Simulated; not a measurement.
**Response to strain in TiC**

The parent structure is TiC in the rock salt structure (space group Fm-3m, No. 225; a = 4.328 Å; relaxed with 0.1 eV smearing). Axes: x, y, z lie along the cube axes.

Strains are applied to the cell and any free atomic positions relax.

The values are results of an electronic-structure code, r2SCAN, PAW, cutoff 500 eV, spin-orbit coupling left out, not measurements.

Candidates:
(a) uniaxial strain ε_zz = −2.50 %
(b) uniaxial strain ε_zz = −3.00 %
(c) uniaxial strain ε_zz = −0.50 %
(d) uniaxial strain ε_zz = −1.50 %
(e) uniaxial strain ε_zz = −2.00 %

Notes on the quantities. energy relative to the base: free energy F.

**Question.** Roughly how far does each strain raise the energy above the base, in meV/atom, with the lateral cell lengths held fixed? List them from the highest down.

**Answer.** (b) uniaxial strain ε_zz = −3.00 % (+17 meV/atom), (a) uniaxial strain ε_zz = −2.50 % (+11 meV/atom), (e) uniaxial strain ε_zz = −2.00 % (+7.2 meV/atom), (d) uniaxial strain ε_zz = −1.50 % (+4.0 meV/atom), (c) uniaxial strain ε_zz = −0.50 % (+0.4 meV/atom)

Stability against distortions was not tested. All final runs are without spin polarisation.
